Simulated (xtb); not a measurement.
xtb 6.7.1, GFN2-xTB: Ge(Cl)2(Vi)(NMe2) (C=[CH][Ge]([Cl])([Cl])[N](C)C), 17 atoms. The geometry is a generated start, not checked to be a minimum at this level.

```
Item                                                                                                            Value
------------------------  -------------------------------------------------------------------------------------------
method                                                                                                       GFN2-xTB
--acc                                                                                                     1 (default)
--etemp (K)                                                                                             300 (default)
detailed input (--input)  none: ANC optimiser, Lindh (1995) Hessian, microcycle=20, maxdispl=1.0, hlow=0.01 (default)
basis functions                                                                                                    59
valence electrons                                                                                                  48
```

```xyz
17

C      2.8122     0.3597    -0.4599
C      2.1754    -0.3178     0.4779
Ge     0.3836    -1.1385     0.2455
Cl     0.3052    -2.2675    -1.5937
Cl     0.0254    -2.5140     1.8169
N     -0.9819     0.1134     0.3593
C     -0.7934     1.4096    -0.2590
C     -2.3532    -0.3426     0.2472
H      3.7950     0.7748    -0.2980
H      2.3837     0.5243    -1.4388
H      2.6317    -0.4854     1.4431
H     -1.0451     1.4052    -1.3267
H     -1.4368     2.1377     0.2406
H      0.2429     1.7217    -0.1411
H     -2.6887    -0.4079    -0.7948
H     -2.4485    -1.3253     0.7044
H     -3.0077     0.3528     0.7772
```

The structure is relaxed from this start with --opt LEVEL for the levels crude, sloppy, loose, lax, normal, tight, vtight, extreme, once each. Up to the end of the extreme run atoms move by at most 1.2 Å along an axis.

### Question
Which level is enough to come within 5 meV of the tightest end point?

### Answer
lax: 27 cycles against 68, ending 2.7 meV above.

```tsv
level	cycles	energy above the extreme run (meV)	gradient norm (eV/Å)
crude	1	35	0.16
sloppy	1	35	0.16
loose	1	35	0.16
lax	27	2.7	0.066
normal	34	0.35	0.041
tight	39	0.16	0.017
vtight	64	under 0.01	0.0011
extreme	68	—	0.00090
```
